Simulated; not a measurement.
Base system: C (space group Fmmm, No. 69; a = 2.4562 Å, b = 4.2509 Å, c = 6.7530 Å; layered, stacked along the Cartesian z axis).

Calculations: r2SCAN+rVV10/PAW, no SOC.

Base values:

| Item | Result |
|---|---|
| Pressure | 0.0 GPa |

Modification: the cell is scaled by 1.0481 in all directions, atoms relaxed at fixed cell.

Task: What does the calculation give for the energy relative to the base and pressure after the change?

Result: The energy grows by 146 meV/atom; the pressure (mean of the normal stresses, compression positive) goes from zero to -31.4 GPa.

The cells carry an imposed strain or load. Whether these cells are dynamically stable was not tested. The base started in Cmme and relaxed to Fmmm at this level. This is not the structure that C has at room temperature and ambient pressure.
